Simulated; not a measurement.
## Response to strain in BN

The reference is BN (space group P6_3/mmc, No. 194; a = 2.5064 Å, c = 6.6147 Å; layered, stacked along the Cartesian z axis). Axes: x lies along a and z along c of the hexagonal cell.

Strains are applied to the cell and any free atomic positions relax.

Computed with DFT with PBE-D3(BJ), PAW potentials and a 420 eV plane-wave cutoff, no spin-orbit coupling.

Notes on the quantities. energy relative to the base: free energy F.

```tsv
case	band gap	energy relative to the base	volume per atom	largest internal atomic displacement
base	4.24 eV	0 meV/atom	9.00 Å³	–
uniaxial strain ε_xx = −3.00 %	4.18 eV	+23 meV/atom	8.73 Å³	0.029 Å
uniaxial strain ε_xx = −2.40 %	…	+15 meV/atom	8.78 Å³	0.023 Å
uniaxial strain ε_xx = −1.80 %	4.21 eV	+8.3 meV/atom	8.83 Å³	0.017 Å
uniaxial strain ε_xx = −1.20 %	4.22 eV	+3.6 meV/atom	8.89 Å³	…
uniaxial strain ε_xx = −0.60 %	4.23 eV	+0.9 meV/atom	8.94 Å³	–
```

Question: Some entries are withheld; estimate them.

Answer: 
- uniaxial strain ε_xx = −2.40 %, band gap: 4.19 eV
- uniaxial strain ε_xx = −1.20 %, largest internal atomic displacement: 0.011 Å

No phonon test of stability was made.
